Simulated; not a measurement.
Run on the (101) slab of In4SbTe3 (cut from a parent of space group no. 1; 16 atoms in the cell): self-consistent single point

Level of theory: revPBE, PAW files made with PBE (plane waves).

The input file:

Input:
```yaml
# In4SbTe3
crystal:
  lattice:
    - [6.205110, 0.000000, 0.000000]
    - [3.100230, 6.884724, 0.000000]
    - [0.000000, 0.000000, 21.766700]
  atoms:
    - { symbol: In, position: [0.174629, 0.656255, 0.468748] }
    - { symbol: In, position: [0.568061, 0.853723, 0.341205] }
    - { symbol: In, position: [0.874846, 0.250188, 0.404319] }
    - { symbol: In, position: [0.274371, 0.459120, 0.275650] }
    - { symbol: In, position: [0.373904, 0.257441, 0.724350] }
    - { symbol: In, position: [0.767335, 0.454909, 0.596806] }
    - { symbol: In, position: [0.074120, 0.851374, 0.659916] }
    - { symbol: In, position: [0.473645, 0.060307, 0.531247] }
    - { symbol: Sb, position: [0.071050, 0.853734, 0.340653] }
    - { symbol: Sb, position: [0.270325, 0.454921, 0.596255] }
    - { symbol: Te, position: [0.375056, 0.253588, 0.402744] }
    - { symbol: Te, position: [0.774991, 0.455789, 0.276137] }
    - { symbol: Te, position: [0.676949, 0.653334, 0.468546] }
    - { symbol: Te, position: [0.574331, 0.854775, 0.658340] }
    - { symbol: Te, position: [0.974266, 0.056975, 0.531739] }
    - { symbol: Te, position: [0.876224, 0.254520, 0.724143] }
kpoints:
  mp_grid:
    grid: [4, 3, 1]
hamiltonian:
  xc: revpbe
  pseudopotentials:
    paw: { folder: ./paw }
    kind: paw
efield:
  axis: 3
  dipole_correction: true
scf:
  occupations:
    method: fermi_dirac
    width: 0.0073 Ry
output:
  forces: true
  eigenvalues: true
```

The program printed (abridged):

```
WARN basis.ecutwfc = 420 eV, the default
WARN dft: RAYON_NUM_THREADS=1 ignored (pool sized by the plan → 1); use --threads N
Pseudopotentials: kind: paw
Pseudopotential: In, paw, valence charge 13
Pseudopotential: Sb, paw, valence charge 15
Pseudopotential: Te, paw, valence charge 16
Crystal: 16 atoms, lattice volume = 929.884 Å³
Basis set: ecut = 420 eV, 18217 PW (Γ), exchange–correlation on 90×108×300 points (8 copies of the dense FFT grid, shifted against one another)
Bands: 138, of which v1, the nominal top of the filled ones, is band 115 counted from 1 (114 counted from 0)
Symmetry: 1 space group operations
Space group: P1 (ITA 1), of the structure as read, at distance tolerance 9.8e-5 Å
k-points: 7 of 12 (time reversal used)
PAW frozen core: In, regenerated for the run's functional, and the local potential with it
PAW frozen core: Sb, regenerated for the run's functional, and the local potential with it
PAW frozen core: Te, regenerated for the run's functional, and the local potential with it
Initial density: superposition of atomic densities (neutral atoms: chi_scale 0, normalization atom)
Initial wavefunctions: pseudopotential atomic-orbital guess
Eigensolver: davidson
Functional: x = revpbe(κ = 1.245, μ = 0.2195149727645171), c = pbe(β = 0.06672455060314922)
iter 1 solved again at ethr=1.67e-3 eV; its pass at ethr=3.10e-3 eV (dr2=3.83e0 eV) is discarded
SCF iter   1: F=—  HF=-99734.336011 eV  |F-HF|=—  |Δ(HF+E_count)|=         —  Δρ=1.32e-2  dr2=3.85e0  ethr=1.67e-3  p=0.000 e·Å  D=5.98e-8 V/Å  ΔV_dip=-0.00 eV  dr2_dipole=1.12e-2  V_vac-E_F(+/−)=5.05/5.05 eV  ⟨swp⟩=3.0  Hψ=5437  notcnv=0
all-band conjugate gradients solve this SCF's bands
efield: sawtooth ramp at fractional position 0.9500 (placed from the atoms, in the widest stretch of the axis that holds none …
preconditioner: auto → LDOS
SCF iter   2: F=—  HF=-99733.540733 eV  |F-HF|=—  |Δ(HF+E_count)|=   7.95e-1  Δρ=5.14e-3  dr2=2.80e-1  ethr=1.67e-3  p=0.006 e·Å  D=1.14e-3 V/Å  ΔV_dip=-0.02 eV  dr2_dipole=2.59e-3  V_vac-E_F(+/−)=4.25/4.27 eV  ⟨swp⟩=4.1  Hψ=2416  notcnv=0  defer=30
SCF iter   3: F=—  HF=-99733.533831 eV  |F-HF|=—  |Δ(HF+E_count)|=   6.90e-3  Δρ=3.19e-3  dr2=1.16e-1  ethr=1.22e-4  p=0.011 e·Å  D=2.06e-3 V/Å  ΔV_dip=-0.04 eV  dr2_dipole=6.09e-6  V_vac-E_F(+/−)=4.22/4.27 eV  ⟨swp⟩=2.0  Hψ=1773  notcnv=0  defer=57
SCF iter   4: F=—  HF=-99733.488350 eV  |F-HF|=—  |Δ(HF+E_count)|=   4.55e-2  Δρ=4.96e-4  dr2=4.23e-3  ethr=5.04e-5  p=0.009 e·Å  D=1.81e-3 V/Å  ΔV_dip=-0.04 eV  dr2_dipole=4.41e-6  V_vac-E_F(+/−)=4.19/4.23 eV  ⟨swp⟩=2.0  Hψ=1661  notcnv=0  defer=57
SCF iter   5: F=—  HF=-99733.488193 eV  |F-HF|=—  |Δ(HF+E_count)|=   1.58e-4  Δρ=1.67e-4  dr2=6.38e-4  ethr=1.84e-6  p=0.010 e·Å  D=2.00e-3 V/Å  ΔV_dip=-0.04 eV  dr2_dipole=6.43e-6  V_vac-E_F(+/−)=4.19/4.23 eV  ⟨swp⟩=2.0  Hψ=1610  notcnv=0  defer=57
SCF iter   6: F=—  HF=-99733.488151 eV  |F-HF|=—  |Δ(HF+E_count)|=   4.14e-5  Δρ=5.64e-5  dr2=7.18e-5  ethr=2.77e-7  p=0.010 e·Å  D=1.93e-3 V/Å  ΔV_dip=-0.04 eV  dr2_dipole=8.19e-7  V_vac-E_F(+/−)=4.19/4.23 eV  ⟨swp⟩=2.0  Hψ=1615  notcnv=0  defer=57
SCF iter   7: F=—  HF=-99733.488164 eV  |F-HF|=—  |Δ(HF+E_count)|=   1.28e-5  Δρ=1.65e-5  dr2=4.53e-6  ethr=3.12e-8  p=0.010 e·Å  D=1.97e-3 V/Å  ΔV_dip=-0.04 eV  dr2_dipole=1.95e-7  V_vac-E_F(+/−)=4.19/4.23 eV  ⟨swp⟩=2.0  Hψ=1628  notcnv=0  defer=57
SCF iter   8: F=—  HF=-99733.488165 eV  |F-HF|=—  |Δ(HF+E_count)|=   1.28e-6  Δρ=5.63e-6  dr2=4.49e-7  ethr=1.97e-9  p=0.010 e·Å  D=1.98e-3 V/Å  ΔV_dip=-0.04 eV  dr2_dipole=1.93e-8  V_vac-E_F(+/−)=4.19/4.23 eV  ⟨swp⟩=2.0  Hψ=1724  notcnv=0  defer=57
SCF iter   9: F=-99733.488165 eV  HF=-99733.488165 eV  |F-HF|=8.15e-9  |Δ(HF+E_count)|=   2.36e-7  Δρ=1.73e-6  dr2=4.35e-8  ethr=4.35e-11  p=0.010 e·Å  D=1.98e-3 V/Å  ΔV_dip=-0.04 eV  dr2_dipole=1.11e-10  V_vac-E_F(+/−)=4.19/4.23 eV  ⟨swp⟩=14.9  [...]
WARN: efield: at this solve's end the planar-averaged density reaches 3.32e-5 e/Å³ inside the ramp window [0.9041, 0.0959] (bound 1e-5 e/Å³) …
SCF 1 converged in 9 iterations: F = -99733.488165 eV  dr2 = 4.35e-8
SCF converged after 9 iterations
Free energy (F): -99733.488165 eV
Harris-Foulkes:  -99733.488165 eV  (|F-HF|=8.15e-9)
Internal energy: -99733.267655 eV  (E = F + TS)
E sigma→0 (E₀):  -99733.377910 eV
Entropy (-TS):   -0.220511 eV (-13.782 meV/atom)
Fermi energy:    2.782775 eV
Dipole field:    D = 0.001973 V/Å  (p = 0.010138 e·Å, saw-weighted, corrected)
Work function:   Φ+ = 4.1888 eV   Φ− = 4.2319 eV
Levels:          The Fermi level and band energies are counted from a zero that moves with the ramp; work functions are not
Vacuum region:   at the solve's end the planar-averaged density reaches 3.32e-5 e/Å³ inside the ramp window [0.9041, 0.0959] (bound 1e-5 e/Å³)
--- Per-component energies (eV) ---
  E_band       = -3614.645490
  E_kinetic    = 3079.897220
  E_local      = -119410.509413  (includes V_loc(G=0)·N_el)
  E_nonlocal   = 3785.843459
  E_hartree    = 57856.253801
  E_xc         = -2073.252129
  E_vxc        = -1497.218637  (∫ρ·V_xc dr)
  E_paw        = -70876.376154  (= ΣΔE_a)
  E_vpaw       = -5285.163491  (= ΣTr[D̂ρ^β])
  E_aug_tail   = 0.002120  (compensation charges beyond the density's cutoff)
  E_efield     = 0.000010  (sawtooth field / dipole correction)
  E_vefield    = -0.002949  (∫n·V_field dr)
  E_ewald      = 27904.667517
  E_core_change = 0.205913  (= ΣΔE_core)
  E_smearing   = -0.220511  (= −TS)
  E_closure    = -0.000000  (closes the sum)
  Σ components = -99733.488165   (vs F -99733.488165, Δ=0.00e0)
--- Forces (eV/Å), atoms counted from 1 ---
  atom   1  In     0.00412306     0.01872223    -0.27622041
  atom   2  In     0.03352582    -0.39818331    -0.11368912
  atom   3  In     0.02357802    -0.09304412    -0.47632216
  atom   4  In    -0.01150998     0.14709204     0.07902539
  atom   5  In     0.01363364    -0.09460432    -0.20701959
  atom   6  In     0.02943945    -0.02615938     0.36667862
  atom   7  In     0.01213916     0.32702562    -0.03075613
  atom   8  In    -0.00989301    -0.00348510     0.28695912
  atom   9  Sb    -0.01296265     0.21070598     0.35113666
  atom  10  Sb     0.00375963     0.05567782    -0.32710116
  atom  11  Te    -0.01908476     0.12798655     0.14014252
  atom  12  Te    -0.00458197    -0.11863168    -0.27124733
  atom  13  Te    -0.04320301     0.06612347    -0.16165657
  atom  14  Te     0.00502627    -0.10329807     0.19696763
  atom  15  Te     0.00776931     0.07013043     0.13166785
  atom  16  Te    -0.03175079    -0.18603811     0.31144022
  max |Σ_I F_I| component: 2.01e-5 eV/Å
--- Band table (eV; the first three rows and the last of 7) ---
  k-point 0: bands = ["-34.0239", "-34.0203", "-34.0176", "-34.0136", "-34.0042", "-33.9964", "-33.9958", "-33.9924", "-33.9908", "-33.9874", "-33.9826", "-33.9793", "-33.9656", "-33.9623", "-33.9606", "-33.7875", "-33.7826", "-33.7429", "-33.7312", [...]
  k-point 1: bands = ["-34.0239", "-34.0203", "-34.0176", "-34.0136", "-34.0042", "-33.9964", "-33.9958", "-33.9924", "-33.9908", "-33.9874", "-33.9826", "-33.9793", "-33.9656", "-33.9623", "-33.9606", "-33.7875", "-33.7826", "-33.7429", "-33.7312", [...]
  k-point 2: bands = ["-34.0239", "-34.0203", "-34.0175", "-34.0136", "-34.0042", "-33.9963", "-33.9958", "-33.9924", "-33.9908", "-33.9874", "-33.9825", "-33.9793", "-33.9656", "-33.9623", "-33.9606", "-33.7874", "-33.7826", "-33.7429", "-33.7311", [...]
  k-point 6: bands = ["-34.0238", "-34.0202", "-34.0175", "-34.0136", "-34.0042", "-33.9963", "-33.9958", "-33.9924", "-33.9908", "-33.9874", "-33.9825", "-33.9793", "-33.9655", "-33.9623", "-33.9606", "-33.7873", "-33.7826", "-33.7429", "-33.7310", [...]
```

The run converged in 9 iterations.

The starting cell comes from a database of computed structures (which also holds hypothetical and non-ambient phases and stackings), without a prior relaxation at this level. The slab is cut from that crystal, and its faces are unrelaxed. Its lattice was rescaled in the plane by a random factor within 2.5 % of one. Spin-orbit coupling is off. Spin polarisation is off, though cut faces can carry moments; the slab shows no gap.

Cost on one core of a shared machine: roughly 90 s.
